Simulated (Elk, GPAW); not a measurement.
A GPAW input for a self-consistent single point of YP (Fm-3m, 2 atoms in the cell) (DFT PBEsol, plane waves, GPAW PAW datasets PBEsol (made by gpaw-setup)):

```python
from ase import Atoms
from ase.units import GPa
from gpaw import GPAW

atoms = Atoms(['Y', 'P'],
              cell=[[0.000000, 2.840705, 2.840705],
                    [2.840705, 0.000000, 2.840705],
                    [2.840705, 2.840705, 0.000000]],
              positions=[[0.000000, 0.000000, 0.000000],
                         [2.840705, 2.840705, 2.840705]],
              pbc=True)

calc = GPAW(mode={'name': 'pw', 'ecut': 600},
            xc='PBEsol',
            kpts=(13, 13, 13),
            occupations={'name': 'methfessel-paxton', 'width': 0.272, 'order': 0},
            nbands=-10,
            convergence={'density': 1e-05, 'energy': 1e-05},
            symmetry={'symmorphic': False, 'tolerance': 0.0005},
            maxiter=150)

atoms.calc = calc

energy = atoms.get_potential_energy()
print('Energy (eV):', round(energy, 6))
forces = atoms.get_forces()
print('Forces (eV/Ang):')
print(forces.round(5))
stress = atoms.get_stress()
print('Stress (GPa, Voigt):', (stress / GPa).round(4))
```

Task: Translate this input to Elk.

Result: One input that does it (others would too):

```
tasks
  0

xctype
  22

rgkmax
  8.0

gmaxvr
  16.0

nxlo
  2

lorbcnd
  .true.

lmaxi
  2

stype
  0

swidth
  0.00999582

maxscl
  100

avec
    0.0000000000    5.3681544509    5.3681544509
    5.3681544509    0.0000000000    5.3681544509
    5.3681544509    5.3681544509    0.0000000000

atoms
  2
  'Y.in'
  1
  0.0000000000  0.0000000000  0.0000000000    0.0 0.0 0.0
  'P.in'
  1
  0.5000000000  0.5000000000  0.5000000000    0.0 0.0 0.0

ngridk
  13 13 13
```

Basis settings and potentials, where a program has them, do not carry over. This input uses DFT, PBEsol, all-electron FP-LAPW, Elk's shipped species files, APW+lo basis with extra local orbitals.

The starting cell comes from a database of computed structures (which also holds hypothetical and non-ambient phases and stackings), without a prior relaxation at this level.
